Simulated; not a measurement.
Base system: Cu₃N (space group Pm-3m, No. 221; a = 3.827 Å). Axes: x, y, z lie along the cube axes.

Method: PBE, PAW, 420 eV (without spin-orbit coupling).

Before the change:

* **Valley order**: M along ⟨110⟩ 0.22 eV; Γ 0.97 eV; X along ⟨100⟩ 1.52 eV

Perturbation: compressive biaxial strain of 0.50 % in the plane normal to [111], as in epitaxy on a mismatched substrate; the out-of-plane cell vector and the atoms relax.

Predict the new valley order and energies.

The valley order (the lowest conduction-band minima on the path, energy above the VBM, named in the base's zone) becomes M along ⟨110⟩ 0.19 eV; Γ 0.96 eV; X along ⟨100⟩ 1.51 eV; the threefold axis along [111] keeps the three M valleys equivalent, and likewise the three X valleys (base: M along ⟨110⟩ 0.22 eV; Γ 0.97 eV; X along ⟨100⟩ 1.52 eV).

Whether these cells are dynamically stable was not tested. The final runs are not spin-polarised. A zero or small gap of Cu3N can be the functional's error rather than a property of the material.
